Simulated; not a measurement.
We look at the energy of the reaction as written. Reaction: 4 cell B + 4 In (I4/mmm) → cell A + 4 Ga (Cmce). A negative value means that the right-hand side lies lower.

Cell A: a cell of composition In4Ga44N48, 6.08 g/cm³, strained in plane, with a, b and their angle held at those of GaN (wurtzite, P6₃mc); spin state with PBE: run without spin, k-point mesh 4×4×1.
```
CELL_PARAMETERS angstrom
      6.43675     0.00000     0.00000
     -3.21837     5.57439     0.00000
      0.00000     0.00000    31.95001
ATOMIC_POSITIONS crystal
  Ga 0.00000 0.00000 0.00033
  N  0.00000 0.00000 0.06197
  Ga 0.16667 0.33333 0.08240
  N  0.16667 0.33333 0.14404
  Ga 0.00000 0.00000 0.16447
  N  0.00000 0.00000 0.22611
  Ga 0.16667 0.33333 0.24655
  N  0.16667 0.33333 0.30818
  Ga 0.00000 0.00000 0.32863
  N  0.00000 0.00000 0.39028
  Ga 0.16667 0.33333 0.41063
  N  0.16667 0.33333 0.47144
  In 0.33333 0.16667 0.50087
  N  0.33333 0.16667 0.56955
  Ga 0.16667 0.33333 0.58986
  N  0.16667 0.33333 0.65157
  Ga 0.33333 0.16667 0.67196
  N  0.33333 0.16667 0.73361
  Ga 0.16667 0.33333 0.75404
  N  0.16667 0.33333 0.81568
  Ga 0.33333 0.16667 0.83611
  N  0.33333 0.16667 0.89776
  Ga 0.16667 0.33333 0.91813
  N  0.16667 0.33333 0.97983
  Ga 0.00000 0.50000 0.00033
  N  0.00000 0.50000 0.06197
  Ga 0.16667 0.83333 0.08240
  N  0.16667 0.83333 0.14404
  Ga 0.00000 0.50000 0.16447
  N  0.00000 0.50000 0.22611
  Ga 0.16667 0.83333 0.24655
  N  0.16667 0.83333 0.30818
  Ga 0.00000 0.50000 0.32863
  N  0.00000 0.50000 0.39028
  Ga 0.16667 0.83333 0.41063
  N  0.16667 0.83333 0.47144
  In 0.33333 0.66667 0.50087
  N  0.33333 0.66667 0.56955
  Ga 0.16667 0.83333 0.58986
  N  0.16667 0.83333 0.65157
  Ga 0.33333 0.66667 0.67196
  N  0.33333 0.66667 0.73361
  Ga 0.16667 0.83333 0.75404
  N  0.16667 0.83333 0.81568
  Ga 0.33333 0.66667 0.83611
  N  0.33333 0.66667 0.89776
  Ga 0.16667 0.83333 0.91813
  N  0.16667 0.83333 0.97983
  Ga 0.50000 0.00000 0.00033
  N  0.50000 0.00000 0.06197
  Ga 0.66667 0.33333 0.08240
  N  0.66667 0.33333 0.14404
  Ga 0.50000 0.00000 0.16447
  N  0.50000 0.00000 0.22611
  Ga 0.66667 0.33333 0.24655
  N  0.66667 0.33333 0.30818
  Ga 0.50000 0.00000 0.32863
  N  0.50000 0.00000 0.39028
  Ga 0.66667 0.33333 0.41063
  N  0.66667 0.33333 0.47144
  In 0.83333 0.16667 0.50087
  N  0.83333 0.16667 0.56955
  Ga 0.66667 0.33333 0.58986
  N  0.66667 0.33333 0.65157
  Ga 0.83333 0.16667 0.67196
  N  0.83333 0.16667 0.73361
  Ga 0.66667 0.33333 0.75404
  N  0.66667 0.33333 0.81568
  Ga 0.83333 0.16667 0.83611
  N  0.83333 0.16667 0.89776
  Ga 0.66667 0.33333 0.91813
  N  0.66667 0.33333 0.97983
  Ga 0.50000 0.50000 0.00033
  N  0.50000 0.50000 0.06197
  Ga 0.66667 0.83333 0.08240
  N  0.66667 0.83333 0.14404
  Ga 0.50000 0.50000 0.16447
  N  0.50000 0.50000 0.22611
  Ga 0.66667 0.83333 0.24655
  N  0.66667 0.83333 0.30818
  Ga 0.50000 0.50000 0.32863
  N  0.50000 0.50000 0.39028
  Ga 0.66667 0.83333 0.41063
  N  0.66667 0.83333 0.47144
  In 0.83333 0.66667 0.50087
  N  0.83333 0.66667 0.56955
  Ga 0.66667 0.83333 0.58986
  N  0.66667 0.83333 0.65157
  Ga 0.83333 0.66667 0.67196
  N  0.83333 0.66667 0.73361
  Ga 0.66667 0.83333 0.75404
  N  0.66667 0.83333 0.81568
  Ga 0.83333 0.66667 0.83611
  N  0.83333 0.66667 0.89776
  Ga 0.66667 0.83333 0.91813
  N  0.66667 0.83333 0.97983
```

Cell B: a periodic cell of GaN (wurtzite, P6₃mc) with two planar defects parallel to (0001), composition Ga12N12, 9.0 Å² in cross-section and 31.5 Å long, its in-plane vectors held at the host's; spin state with PBE: run without spin, k-point mesh 11×11×1.
```yaml
crystal:
  lattice:
    - [3.21837, 0.00000, 0.00000]
    - [-1.60919, 2.78719, 0.00000]
    - [0.00000, 0.00000, 31.46563]
  atoms:
    - { symbol: Ga, position: [0.00000, 0.00000, 0.00010] }
    - { symbol: N, position: [0.00000, 0.00000, 0.06282] }
    - { symbol: Ga, position: [0.33333, 0.66667, 0.08342] }
    - { symbol: N, position: [0.33333, 0.66667, 0.14613] }
    - { symbol: Ga, position: [0.00000, 0.00000, 0.16673] }
    - { symbol: N, position: [0.00000, 0.00000, 0.22945] }
    - { symbol: Ga, position: [0.33333, 0.66667, 0.25005] }
    - { symbol: N, position: [0.33333, 0.66667, 0.31277] }
    - { symbol: Ga, position: [0.00000, 0.00000, 0.33337] }
    - { symbol: N, position: [0.00000, 0.00000, 0.39609] }
    - { symbol: Ga, position: [0.33333, 0.66667, 0.41664] }
    - { symbol: N, position: [0.33333, 0.66667, 0.47942] }
    - { symbol: Ga, position: [0.66667, 0.33333, 0.50010] }
    - { symbol: N, position: [0.66667, 0.33333, 0.56282] }
    - { symbol: Ga, position: [0.33333, 0.66667, 0.58342] }
    - { symbol: N, position: [0.33333, 0.66667, 0.64613] }
    - { symbol: Ga, position: [0.66667, 0.33333, 0.66673] }
    - { symbol: N, position: [0.66667, 0.33333, 0.72945] }
    - { symbol: Ga, position: [0.33333, 0.66667, 0.75005] }
    - { symbol: N, position: [0.33333, 0.66667, 0.81277] }
    - { symbol: Ga, position: [0.66667, 0.33333, 0.83337] }
    - { symbol: N, position: [0.66667, 0.33333, 0.89609] }
    - { symbol: Ga, position: [0.33333, 0.66667, 0.91664] }
    - { symbol: N, position: [0.33333, 0.66667, 0.97942] }
```

Reference: Ga (Cmce), 4 atoms in the cell, k-point mesh 16×16×14 on the run's own vectors. Conventional cell: a = 4.5914 Å, b = 7.7352 Å, c = 4.5770 Å, α = β = γ = 90.00°.

Reference: In (I4/mmm), 1 atom in the cell, k-point mesh 24×24×24 on the run's own vectors. Conventional cell: a = 3.417 Å, b = 3.417 Å, c = 4.717 Å, α = 90.00°, β = 90.00°, γ = 90.00°. This relaxed cell is slightly flattened along c relative to face-centred cubic, whereas real indium is elongated along c.

Computed with an electronic-structure code (plane waves, PAW), the program's default PAW set, cutoff 420 eV, 500 eV for r2SCAN. The structures are at rest with PBE, within the held lattices; other levels are single points on them. HSE06 runs on coarser k-point meshes, mended by the PBE difference between the two meshes. Some cells are metallic or hold partly filled levels, where a hybrid on a coarse mesh is less sure. Neutral cells; Fermi-Dirac smearing of at most 0.10 eV in the solids, energies taken to zero width. The lattices are those relaxed with PBE or held as stated, so at other levels the solids can be strained, which adds to the spread. Larger cells are relaxed from a start prepared with the learned potential CHGNet, on a coarser mesh till forces fall under 0.03 eV/Å, which some starts already meet. A dispersion term (D3(BJ), or D4 for r2SCAN) was computed beside these levels and is taken off wherever the name lacks it. Static lattices, no vibrational contributions. Cells are local rest points, mostly with their start's symmetry. The runs are scalar-relativistic, without spin-orbit coupling. Values are for these cell sizes. The cells' k-point meshes differ in density, so the last digit is unsettled. Cell A has symmetry P3m1 within 0.02 Å and got no random move, so less symmetric positions, which may lie lower, weren't tried. Cell B has symmetry P6₃mc within 0.02 Å and got no random move, so less symmetric positions, which may lie lower, weren't tried.

**Question.** Estimate the value that r2SCAN returns for this input.

**Answer.** 6.63 eV, for 4 cell B + 4 In (I4/mmm) → cell A + 4 Ga (Cmce).

**Question.** How does the value move with the functional?

**Answer.** 
```csv
Level,value (eV),less r2SCAN
PBE,6.98,0.35
HSE06,7.22,0.59
```

The levels shown span 0.59 eV, from r2SCAN (6.63) to HSE06 (7.22).

The program is a quantum-chemistry and plane-wave code.
